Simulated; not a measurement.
# AgI, element substitutions

The reference is AgI in the zinc blende structure (space group F-43m, No. 216; a = 6.6285 Å).

Each row replaces one element on all its sites; cell and atoms are relaxed.

All numbers come from PBE, no spin-orbit coupling, earlier PAW set.

```tsv
case	volume per atom	band gap
base	36.40 Å³	1.34 eV
Ag → Cd	___	zero
I → Rh	25.46 Å³	zero
Ag → Cu	___	___
```

Problem. What belongs in the blanks?

Solution. 
- Ag → Cd, volume per atom: 49.20 Å³
- Ag → Cu, volume per atom: 28.06 Å³
- Ag → Cu, band gap: 1.10 eV

Spin-orbit coupling, missing from the scalar runs, can matter with I. Stability against distortions was not tested. As relaxed here, CdI and AgRh are hypothetical phases, not in the database extracts checked. The final runs are not spin-polarised. An odd electron count without spin: CdI. AgRh has a high density of states at the Fermi level and may be magnetic at this level.
